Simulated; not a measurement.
Take Te (space group P3_121, No. 152; a = 4.624 Å, c = 5.903 Å) as the base.

Computed with Kohn–Sham DFT with the r2SCAN functional, run with PAW and 500 eV plane waves, scalar-relativistic without spin-orbit coupling.

One change was made to it. Results:

```tsv
quantity	base	after
band gap	0.55 eV	zero
space group	P3_121 (No. 152)	Pm-3m (No. 221)
volume per atom	36.44 Å³	19.28 Å³
```

Problem. Name the change that was made.
(A) Te → Ir
(B) Te → Pt
(C) Te → Ge

Solution. C, Te → Ge. For comparison, the volume per atom in the other runs: Te → Ir gives 16.60 Å³; Te → Pt gives 17.65 Å³.

Spin-orbit coupling, missing from the scalar runs, can matter with Te. Stability against distortions was not tested. As relaxed here, Ge, Ir and Pt are hypothetical phases, not in the database extracts checked. The final runs are not spin-polarised.
